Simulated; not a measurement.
## NiMoP, element substitutions

Take NiMoP (space group P-62m, No. 189; a = 5.794 Å, c = 3.708 Å; non-magnetic) as the base.

Each row replaces one element on all its sites; cell and atoms are relaxed.

Level of theory: DFT with PBEsol, PAW potentials and a 420 eV plane-wave cutoff, no SOC.

```tsv
case	c/a ratio	lattice parameter a
base	0.640	5.794 Å
Ni → B	___	___
P → S	0.645	___
Mo → As	0.609	___
```

Question: What belongs in the blanks?

Answer: 
- Ni → B, c/a ratio: 0.519
- Ni → B, lattice parameter a: 6.073 Å
- P → S, lattice parameter a: 5.786 Å
- Mo → As, lattice parameter a: 6.189 Å

Stability against distortions was not tested. As relaxed here, MoBP, NiMoS and NiAsP are hypothetical phases, not in the database extracts checked. Starting moments died away, wholly or in part, for the base, P → S and Mo → As; another magnetic solution may exist. All final runs are without spin polarisation. An odd electron count without spin: NiMoP. MoBP changed shape or symmetry markedly on relaxing and may have left the parent's structure type.
